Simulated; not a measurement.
## A computed series for MgS: pressure series

Start from MgS in the rock salt structure (space group Fm-3m, No. 225; a = 5.1820 Å).

Cell and atoms are relaxed at each pressure.

Method: PBEsol, no spin-orbit coupling.

Notes on the quantities. hole mass: degenerate bands, along [100].

```csv
case,hole mass,band gap,electron mass,density
base,"0.25, 0.92, 0.92 mₑ (at Γ)",2.73 eV,"0.53 mₑ along k, 0.29 mₑ across (at X)",2.69 g/cm³
pressure −2 GPa,"0.24, 0.95, 0.95 mₑ (at Γ)",2.67 eV,"0.52 mₑ along k, 0.29 mₑ across (at X)",2.62 g/cm³
pressure −1 GPa,"0.24, 0.93, 0.93 mₑ (at Γ)",2.70 eV,"0.53 mₑ along k, 0.29 mₑ across (at X)",2.66 g/cm³
pressure 0.3 GPa,"0.25, 0.91, 0.91 mₑ (at Γ)",2.73 eV,"0.53 mₑ along k, 0.29 mₑ across (at X)",2.70 g/cm³
pressure 0.7 GPa,"0.25, 0.91, 0.91 mₑ (at Γ)",2.74 eV,"0.53 mₑ along k, 0.29 mₑ across (at X)",2.71 g/cm³
pressure 1.5 GPa,"0.25, 0.90, 0.90 mₑ (at Γ)",2.76 eV,"0.51 mₑ along k, 0.28 mₑ across (at X)",2.74 g/cm³
pressure 3 GPa,"0.25, 0.88, 0.88 mₑ (at Γ)",2.80 eV,"0.53 mₑ along k, 0.29 mₑ across (at X)",2.79 g/cm³
pressure 5 GPa,"0.26, 0.86, 0.86 mₑ (at Γ)",2.84 eV,"0.54 mₑ along k, 0.29 mₑ across (at X)",2.85 g/cm³
pressure 7.5 GPa,"0.26, 0.84, 0.84 mₑ (at Γ)",2.88 eV,"0.54 mₑ along k, 0.29 mₑ across (at X)",2.92 g/cm³
pressure 10 GPa,"0.27, 0.82, 0.82 mₑ (at Γ)",2.92 eV,"0.55 mₑ along k, 0.29 mₑ across (at X)",2.98 g/cm³
```

Load acts through the strain it causes; cell and atoms are relaxed under it. Effective masses come from finite differences of ±0.01 Å⁻¹. The dip of the electron mass at 1.5 GPa is out of line with its neighbours and should be read as numerical scatter, not as an effect of pressure; changes of 0.01 to 0.02 mₑ between rows mean little. Along k means along the line from Γ to the band edge. No phonon test of stability was made. No other phases were tried under pressure.
